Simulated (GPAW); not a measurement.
Refining one setting for SiOs (P2_13, 8 atoms in the cell)

```xyz
8
Lattice="4.7290 0.0000 0.0000 0.0000 4.7290 0.0000 0.0000 0.0000 4.7290" Properties=species:S:1:pos:R:3 pbc="T T T"
Si     3.9724     3.9724     3.9724
Si     3.1211     0.7566     1.6079
Si     1.6079     3.1211     0.7566
Si     0.7566     1.6079     3.1211
Os     0.6621     0.6621     0.6621
Os     1.7024     4.0669     3.0266
Os     3.0266     1.7024     4.0669
Os     4.0669     3.0266     1.7024
```

Method of the run: LDA (Perdew-Wang 92), GPAW PAW datasets LDA (gpaw-data 1.0.1) (plane waves; GPAW).

The starting cell comes from a database of published, mostly measured structures (it also holds non-ambient and calculated ones), without a prior relaxation at this level. Spin polarisation is off. In the base run, with a pressure of about -8 GPa the cell is away from its equilibrium volume at this level.

Held fixed: mode = pw; ecut = 550 eV; xc = LDA; mesh shift (steps) = 0 0 0; occupations.name = fermi-dirac; occupations.width = 0.1 eV; nbands = -12; convergence.density = 1e-05 e/electron; convergence.energy = 1e-05 eV/electron; symmetry.symmorphic = false; symmetry.tolerance = 0.0005; maxiter = 100.

ΔF is the free energy per atom less that of the last row (14 14 14).

```tsv
kpts	ΔF (meV/atom)	pressure (GPa)	largest force (eV/Å)	k-points	plane waves
1 1 1	574.6	-0.30	1.358	1	1536
2 2 2	40.3	-6.21	0.815	4	3136
3 3 3	-5.1	-7.72	0.743	4	3109
4 4 4	-0.22	-7.69	0.789	11	3136
5 5 5	0.17	-7.69	0.790	11	3116
6 6 6	0.07	-7.70	0.790	24	3136
7 7 7	0.02	-7.69	0.788	24	3116
8 8 8	0.01	-7.70	0.788	45	3136
9 9 9	0.00	-7.69	0.788	45	3118
11 11 11	0.00	-7.69	0.789	76	3111
14 14 14	0.00	-7.69	0.788	176	3136
```

Energy within 0.5 meV/atom of the last row: from kpts = 4 4 4 on; the one before it is off by 5.1 meV/atom.

Largest force within 0.01 eV/Å of the last row: from kpts = 4 4 4 on; the one before it is off by 0.046 eV/Å. The value it settles on is 0.788 eV/Å at this level of theory and with the other settings as held.
